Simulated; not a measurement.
Start from AlOs in the CsCl type structure (space group Pm-3m, No. 221; a = 2.993 Å; a cell from a computed database, its experimental status unchecked; relaxed with 0.1 eV smearing).

One thing is altered: the cell is scaled by 1.0265 in all directions; the atoms relax in the strained cell.

Levels (PAW): PBEsol (420 eV, no spin-orbit coupling); PBEsol+SOC (420 eV, noncollinear with spin-orbit coupling).

The geometry is relaxed with PBEsol.

- PBEsol pressure = -16.5 GPa

Q: What does PBEsol+SOC give at this geometry for the pressure?

A: The pressure rises by 0.2 GPa (-16.5 GPa → -16.3 GPa).

Single points use the geometry relaxed with PBEsol. The spin-orbit shifts are approximate. Stability against distortions was not tested. The runs without spin-orbit coupling are not spin-polarised.
